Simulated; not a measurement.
Where the default PAW files enter, the runs use the earlier of the program's two default sets.

```
CELL_PARAMETERS angstrom
      3.80796     0.00000     0.00000
     -1.90398     3.29779     0.00000
      0.00000     0.00000    18.67874
ATOMIC_POSITIONS crystal
  Zn 0.33333 0.66667 0.83326
  Zn 0.66667 0.33333 0.33326
  Zn 0.66667 0.33333 0.66686
  Zn 0.33333 0.66667 0.16686
  Zn 0.00000 0.00000 0.49994
  Zn 0.00000 0.00000 0.99994
  S  0.33333 0.66667 0.95812
  S  0.66667 0.33333 0.45812
  S  0.66667 0.33333 0.79171
  S  0.33333 0.66667 0.29171
  S  0.00000 0.00000 0.62511
  S  0.00000 0.00000 0.12511
```

Space group of this cell: P6_3mc. The cell is taken as given.

Computed with r2SCAN (plane waves, PAW).

The current runs along the normal of the first two printed vectors; no spin-orbit coupling. Scaled by the factor s: the length along the current (ions clamped). Meshes 12×12×2 and 12×12 across the current in all rows.

```json
[
 {"s": "0.97", "mean pressure (GPa)": "2.8", "slowest mid-gap decay constant κ (1/Å)": "0.185"},
 {"s": "1.00", "mean pressure (GPa)": "0.1", "slowest mid-gap decay constant κ (1/Å)": "0.174"},
 {"s": "1.03", "mean pressure (GPa)": "-1.9", "slowest mid-gap decay constant κ (1/Å)": "?"}
]
```

Problem. From the two given rows, say whether the slowest mid-gap decay constant κ should rise or fall on stretching to s = 1.03, and about how far.

Solution. κ falls from 0.185 to 0.174 1/Å as the length grows from s = 0.97 to 1.00, so a further fall of similar size is expected. The run gives 0.165 1/Å.
